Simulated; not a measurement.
Take Cs2AgBiBr6 (space group Fm-3m, No. 225; a = 11.479 Å) as the base. Axes: x, y, z lie along the cube axes.

Calculations: Kohn–Sham DFT with the PBE functional, run with PAW and 420 eV plane waves, no SOC.

The change: the cell is scaled by 0.9775 in all directions, atoms relaxed at fixed cell.

**Question.** Predict the stress tensor and what it implies for the stiffness.

**Answer.** Stress of the strained cell less that of the base (GPa, compression positive):
```
   1.70    0.00    0.00
   0.00    1.70    0.00
   0.00    0.00    1.70
```

Then B = −ΔP/(ΔV/V₀) with ΔV/V₀ = -0.0660 gives secant stiffness values (nonlinear terms included at this strain): B ≈ 26 GPa.

As a check, the harmonic strain energy −½ V₀ Δσ:ε is 14 meV/atom; the computed energy rise is 12 meV/atom.

Stability against distortions was not tested.
